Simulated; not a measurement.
## Input and output of a self-consistent single point for CoGa (P4mm, 2 atoms in the cell) (unnamed code)

Level of theory: PBE (plane waves, PAW; the unnamed code).

Input as run:

Unnamed-code input:
```yaml
# CoGa
crystal:
  lattice:
    - [2.88864000, 0.00000000, 0.00000000]
    - [0.00000000, 2.88864000, 0.00000000]
    - [0.00000000, 0.00000000, 2.88864000]
  atoms:
    - { symbol: Ga, position: [0.50000000, 0.50000000, 0.51730900] }
    - { symbol: Co, position: [0.00000000, 0.00000000, 0.00000000] }
basis:
  ecutwfc: 30.9 Ry
kpoints:
  mp_grid: { grid: [11, 11, 11] }
hamiltonian:
  xc: pbe
  pseudopotentials: { kind: paw }
scf:
  occupations: { method: gaussian, width: 0.0073 Ry }
output:
  forces: true
  eigenvalues: true
  stress: true
```

Log, with long lists cut:

```
WARN dft: RAYON_NUM_THREADS=1 ignored (pool sized by the plan → 1); use --threads N
Pseudopotentials: kind: paw
Pseudopotential: Ga, paw, valence charge 13
Pseudopotential: Co, paw, valence charge 17
Crystal: 2 atoms, lattice volume = 24.104 Å³
Basis set: ecut = 420.4159175005146 eV, 461 PW (Γ), exchange–correlation on 40×40×40 points (8 copies of the dense FFT grid, shifted against one another)
Bands: 19, of which v1, the nominal top of the filled ones, is band 15 counted from 1 (14 counted from 0)
Symmetry: 8 space group operations
Space group: P4mm (ITA 99), of the structure as read, at distance tolerance 2.9e-5 Å
k-points: 126 of 1331 (time reversal used)
Initial density: superposition of atomic densities (neutral atoms: chi_scale 0, normalization atom), corrected by the library's trained network
Initial wavefunctions: pseudopotential atomic-orbital guess
Eigensolver: davidson
Functional: x = pbe(κ = 0.804, μ = 0.2195149727645171), c = pbe(β = 0.06672455060314922)
SCF iter   1: F=—  HF=-8909.677311 eV  |F-HF|=—  |Δ(HF+E_count)|=         —  Δρ=3.00e-3  dr2=1.06e-3  ethr=1.77e-3  ⟨swp⟩=5.2  Hψ=9737  notcnv=0
all-band conjugate gradients solve this SCF's bands
preconditioner: auto → none
SCF iter   2: F=—  HF=-8909.677438 eV  |F-HF|=—  |Δ(HF+E_count)|=   1.26e-4  Δρ=1.64e-3  dr2=3.36e-4  ethr=3.54e-6  ⟨swp⟩=2.1  Hψ=5159  notcnv=0
SCF iter   3: F=—  HF=-8909.677448 eV  |F-HF|=—  |Δ(HF+E_count)|=   1.02e-5  Δρ=1.62e-4  dr2=3.20e-6  ethr=1.12e-6  ⟨swp⟩=1.5  Hψ=2517  notcnv=0
SCF iter   4: F=—  HF=-8909.677390 eV  |F-HF|=—  |Δ(HF+E_count)|=   5.75e-5  Δρ=7.86e-5  dr2=4.34e-7  ethr=1.07e-8  ⟨swp⟩=2.0  Hψ=3704  notcnv=0
iter 5 did not close the SCF: its close was put off for the readings that it lacked (scf_convergence_deferred on its scf_iter line)
SCF iter   5: F=-8909.677390 eV  HF=-8909.677390 eV  |F-HF|=1.10e-8  |Δ(HF+E_count)|=   2.53e-7  Δρ=2.77e-5  dr2=5.21e-8  ethr=1.45e-9  ⟨swp⟩=2.0  Hψ=3466  notcnv=0
SCF iter   6: F=-8909.677390 eV  HF=-8909.677390 eV  |F-HF|=1.01e-9  |Δ(HF+E_count)|=   2.58e-8  Δρ=5.64e-6  dr2=4.69e-9  ethr=1.74e-10  ⟨swp⟩=3.0  Hψ=9017  notcnv=0
SCF 1 converged in 6 iterations: F = -8909.677390 eV  dr2 = 4.69e-9
SCF converged after 6 iterations
Free energy (F): -8909.677390 eV
Harris-Foulkes:  -8909.677390 eV  (|F-HF|=1.01e-9)
Internal energy: -8909.671124 eV  (E = F + TS)
E sigma→0 (E₀):  -8909.674257 eV
Entropy (-TS):   -0.006266 eV (-3.133 meV/atom)
Fermi energy:    16.696601 eV
--- Per-component energies (eV) ---
  E_band       = -222.470834
  E_kinetic    = 572.960524
  E_local      = -4508.713849  (includes V_loc(G=0)·N_el)
  E_nonlocal   = 884.677134
  E_hartree    = 2000.323786
  E_xc         = -228.742401
  E_vxc        = -264.223201  (∫ρ·V_xc dr)
  E_paw        = -3508.491035  (= ΣΔE_a)
  E_vpaw       = -907.821809  (= ΣTr[D̂ρ^β])
  E_aug_tail   = -0.000013  (compensation charges beyond the density's cutoff)
  E_ewald      = -4121.685271
  E_smearing   = -0.006266  (= −TS)
  E_closure    = 0.000000  (closes the sum)
  Σ components = -8909.677390   (vs F -8909.677390, Δ=0.00e0)
--- Forces (eV/Å), atoms counted from 1 ---
  atom   1  Ga     0.00000000     0.00000000    -0.29261714
  atom   2  Co    -0.00000000     0.00000000     0.29264309
  max |Σ_I F_I| component: 2.60e-5 eV/Å
--- Stress (GPa, compression-positive) ---
       -1.035010       0.000000       0.000000
        0.000000      -1.035010       0.000000
        0.000000       0.000000      -1.198938
  P = ⅓ Tr σ = -1.0897 GPa (-10.897 kbar)
  The stress holds the Pulay correction. Without it, at fixed plane waves, as pw.x and ABINIT print it: P = -1.2108 GPa
--- Band table (eV; the first three rows and the last of 126) ---
  k-point 0: bands = ["-77.9700", "-41.2787", "-41.2787", "-41.2775", "1.5482", "1.5482", "1.8857", "1.8860", "1.8860", "4.6686", "14.1652", "14.1678", "15.9630", "15.9634", "15.9634", "21.8214", "21.8214", "21.8378", "27.5846"]
  k-point 1: bands = ["-77.9698", "-41.2805", "-41.2785", "-41.2785", "1.5524", "1.5693", "1.8783", "1.8783", "1.8875", "4.8237", "14.1339", "14.1851", "15.8610", "15.8610", "15.9636", "20.7171", "22.0936", "22.0936", "27.6252"]
  k-point 2: bands = ["-77.9693", "-41.2883", "-41.2779", "-41.2779", "1.5636", "1.6246", "1.8577", "1.8577", "1.8921", "5.2891", "13.9300", "14.2322", "15.6127", "15.6127", "15.9651", "18.8259", "22.8511", "22.8511", "27.7094"]
  k-point 125: bands = ["-77.9626", "-41.3075", "-41.3075", "-41.3063", "1.6333", "1.6375", "1.6376", "2.0349", "2.0355", "12.3816", "12.6995", "12.7022", "16.3993", "16.4006", "17.4843", "19.1744", "20.1312", "20.1547", "21.9847"]
```

The run converged in 6 iterations.

The starting cell has typed, rounded lattice constants, without a prior relaxation at this level. Its lattice was rescaled by up to half a per cent. One atom was moved a little off its site on purpose. Spin polarisation is off. The unnamed code's pressure includes its estimate of the finite-basis (Pulay) stress.
